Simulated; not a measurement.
Starting structure for the (110) surface of germanium, Si in place of all Ge atoms of the top layer, H on every dangling bond (bottom of the slab: Ge without Si, H on every dangling bond, free).

```xyz
18
Lattice="4.0729 0.0000 0.0000 0.0000 5.7600 0.0000 0.0000 0.0000 31.0000" Properties=species:S:1:pos:R:3 pbc="T T T"
Ge     0.0000     0.0000     9.4273
Ge     2.0365     4.3200     9.4273
Ge     2.0365     2.8800    11.4638
Ge     0.0000     1.4400    11.4638
Ge     0.0000     0.0000    13.5002
Ge     2.0365     4.3200    13.5002
Ge     2.0365     2.8800    15.5367
Ge     0.0000     1.4400    15.5367
Ge     0.0000     0.0000    17.5732
Ge     2.0365     4.3200    17.5732
Ge     2.0365     2.8800    19.6096
Ge     0.0000     1.4400    19.6096
Si     0.0000     0.0000    21.6461
Si     2.0365     4.3200    21.6461
H      0.0000     0.9064     8.1454
H      2.0365     3.4136     8.1454
H      0.0000     0.8545    22.8546
H      2.0365     3.4655    22.8546
```

Method: PBE (plane waves to 420 eV, PAW).

Set-up: 18 atoms, 14.7 Å thick at the start with caps and adatoms; mesh 7x5x1; 0.025 eV smearing; dipole correction on; 2 atoms held, the rest relaxed; held to the start's symmetry, so lower structures may exist; no spin, no spin-orbit, no U. Held atoms (counted from 1): 7, 8.

Question: Which atoms move most when this structure relaxes, how far, and what energy is gained?

Answer: the energy falls by 0.16 eV. In PBE it is, or lies within 0.01 eV a 1x1 cell of, the lowest of the 2 structures of its composition computed so far; subsurface sites and larger cells were not tried. Moves over a fifth of the largest (Å, atoms counted from 1):

```json
[
 {"atom": "Si13", "Δx": "0.00", "Δy": "-0.08", "Δz": "-0.14"},
 {"atom": "Si14", "Δx": "0.00", "Δy": "0.08", "Δz": "-0.14"},
 {"atom": "H17", "Δx": "0.00", "Δy": "-0.09", "Δz": "-0.09"},
 {"atom": "H18", "Δx": "0.00", "Δy": "0.09", "Δz": "-0.09"},
 {"atom": "H15", "Δx": "0.00", "Δy": "-0.04", "Δz": "0.06"},
 {"atom": "H16", "Δx": "0.00", "Δy": "0.04", "Δz": "0.06"},
 {"atom": "Ge1", "Δx": "0.00", "Δy": "-0.02", "Δz": "0.06"},
 {"atom": "Ge2", "Δx": "0.00", "Δy": "0.02", "Δz": "0.06"}
]
```

Path of the relaxation:

```json
[
 {"step": "1", "E − E_final (eV)": "0.160", "largest force component (eV/Å)": "1.123"},
 {"step": "2", "E − E_final (eV)": "0.024", "largest force component (eV/Å)": "0.425"},
 {"step": "3", "E − E_final (eV)": "0.001", "largest force component (eV/Å)": "0.079"},
 {"step": "4", "E − E_final (eV)": "0.000", "largest force component (eV/Å)": "0.012"}
]
```
